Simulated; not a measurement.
Subject: the energy of configuration A over configuration B. The value is E(A) − E(B).

Cell A: a slab of composition C16H4BrSi16 built from (111) bilayers of SiC (3C, zinc blende, F-43m), but stacked with a twin boundary inside the slab, not as in 3C throughout, with 16 Si and 16 C atoms of that crystal, 37 atoms, hexagonal cell of 6.19 Å (33.2 Å²), symmetry P3m1 within 0.02 Å, 11.4 Å thick under 15 Å of vacuum, in-plane vectors held at the crystal's; planes from bottom to top: H4 | C4 | Si4 | C4 | Si4 | C4 | Si4 | Si4C4 | Br, its two faces unlike (dipole correction applied); foreign atoms: four times H bound to 1 C at 1.11 Å; Br bound to 3 Si at 2.77 Å; spin state with PBE: net moment 0.7 μB a cell, k-point mesh 4×4×1.
```xyz
37
Lattice="6.1939 0.0000 0.0000 3.0969 5.3640 0.0000 0.0000 0.0000 26.8249" Properties=species:S:1:pos:R:3 pbc="T T T"
C      0.0000     0.0000     9.1169
Si     1.5469     0.8931     9.7163
C      1.5488     2.6818     9.1217
Si     3.0969     3.5778     9.7163
C      3.0969     0.0004     9.1217
Si     4.6470     0.8931     9.7163
C      4.6451     2.6818     9.1217
Si     6.1939     3.5760     9.7149
C      1.5465     0.8928    11.6112
Si     3.0969     1.7880    12.2459
C      3.0969     3.5783    11.6112
Si     4.6484     4.4683    12.2497
C      4.6474     0.8928    11.6112
Si     6.1939     1.7915    12.2497
C      6.1939     3.5760    11.6094
Si     7.7393     4.4683    12.2497
C      3.0969     1.7880    14.1335
Si     1.5493     0.8945    14.7742
C      4.6500     4.4674    14.1578
Si     3.0969     3.5751    14.7742
C      6.1939     1.7933    14.1578
Si     4.6446     0.8945    14.7742
C      7.7377     4.4674    14.1578
Si     6.1939     3.5760    14.8055
C      1.5273     0.8818    16.6607
Si     0.0000     0.0000    17.5541
C      3.0969     3.6004    16.6607
Si     1.6089     2.6471    17.1968
C      4.6665     0.8818    16.6607
Si     3.0969     0.0698    17.1968
C      6.1939     3.5760    16.8403
Si     4.5850     2.6471    17.1968
H      0.0000     0.0000     8.0109
H      1.5499     2.6812     8.0156
H      3.0969     0.0016     8.0156
H      4.6440     2.6812     8.0156
Br     3.0969     1.7880    19.3643
```

Cell B: a slab of composition C16H4BrSi16 built from (111) bilayers of SiC (3C, zinc blende, F-43m), with the same twinned stacking as cell A, with 16 Si and 16 C atoms of that crystal, 37 atoms, hexagonal cell of 6.19 Å (33.2 Å²), symmetry P3m1 within 0.02 Å, 11.5 Å thick under 16 Å of vacuum, in-plane vectors held at the crystal's; planes from bottom to top: H4 | C4 | Si4 | C4 | Si4 | C4 | Si4 | C4 | Si4 | Br, its two faces unlike (dipole correction applied); foreign atoms: four times H bound to 1 C at 1.11 Å; Br bound to 1 Si at 2.26 Å; spin state with PBE: parallel moments, net moment 3.0 μB a cell, k-point mesh 4×4×1.
```
CELL_PARAMETERS angstrom
      6.19386     0.00000     0.00000
      3.09693     5.36404     0.00000
      0.00000     0.00000    27.66212
ATOMIC_POSITIONS crystal
  C  0.00000 0.00000 0.33050
  Si 0.16673 0.16673 0.35196
  C  0.00005 0.49997 0.33038
  Si 0.16673 0.66653 0.35196
  C  0.49997 0.00005 0.33038
  Si 0.66653 0.16673 0.35196
  C  0.49997 0.49997 0.33038
  Si 0.66667 0.66667 0.35187
  C  0.16676 0.16676 0.42046
  Si 0.33333 0.33333 0.44363
  C  0.16676 0.66648 0.42046
  Si 0.33340 0.83330 0.44344
  C  0.66648 0.16676 0.42046
  Si 0.83330 0.33340 0.44344
  C  0.66667 0.66667 0.42035
  Si 0.83330 0.83330 0.44344
  C  0.33333 0.33333 0.51255
  Si 0.16651 0.16651 0.53498
  C  0.33339 0.83331 0.51212
  Si 0.16651 0.66699 0.53498
  C  0.83331 0.33339 0.51212
  Si 0.66699 0.16651 0.53498
  C  0.83331 0.83331 0.51212
  Si 0.66667 0.66667 0.53490
  C  0.16577 0.16577 0.60381
  Si 0.00000 0.00000 0.62572
  C  0.16577 0.66845 0.60381
  Si 0.99982 0.50009 0.62621
  C  0.66845 0.16577 0.60381
  Si 0.50009 0.99982 0.62621
  C  0.66667 0.66667 0.60364
  Si 0.50009 0.50009 0.62621
  H  0.00000 0.00000 0.29052
  H  0.00036 0.49982 0.29040
  H  0.49982 0.00036 0.29040
  H  0.49982 0.49982 0.29040
  Br 0.00000 0.00000 0.70733
```

Plane-wave PAW calculations with the program, its default PAW set, cutoff 420 eV, 500 eV for r2SCAN. The structures are at rest with PBE, within the held lattices; other levels are single points on them. HSE06 runs on coarser k-point meshes, mended by the PBE difference between the two meshes. Some cells are metallic or hold partly filled levels, where a hybrid on a coarse mesh is less sure. Neutral cells; Fermi-Dirac smearing of at most 0.05 eV in the solids, energies taken to zero width. The lattices are those relaxed with PBE or held as stated, so at other levels the solids can be strained, which adds to the spread. Larger cells are relaxed from a start prepared with the learned potential CHGNet, on a coarser mesh till forces fall under 0.03 eV/Å, which some starts already meet. A dispersion term (D3(BJ), or D4 for r2SCAN) was computed beside these levels and is taken off wherever the name lacks it. Nuclei at rest; no vibrational terms. Cells are local rest points, mostly with their start's symmetry. No search over spin orders was made beyond those shown. No correction for cell size. The state moves with the level: A has a net moment of 1.0 μB with r2SCAN and 0.7 μB with PBE. The state moves with the level: A has a net moment of 1.0 μB with HSE06 and 0.7 μB with PBE. Cell A has symmetry P3m1 within 0.02 Å and got no random move, so less symmetric positions, which may lie lower, weren't tried. Cell B has symmetry P3m1 within 0.02 Å and got no random move, so less symmetric positions, which may lie lower, weren't tried.

What is the computed value (r2SCAN)?

1.36 eV for A less B, so B lies lower.

What do the other levels give, and how wide is the spread?


```csv
Functional,value (eV),less r2SCAN
PBE,0.82,-0.54
HSE06,1.37,0.01
```

The levels shown span 0.55 eV, from PBE (0.82) to HSE06 (1.37).
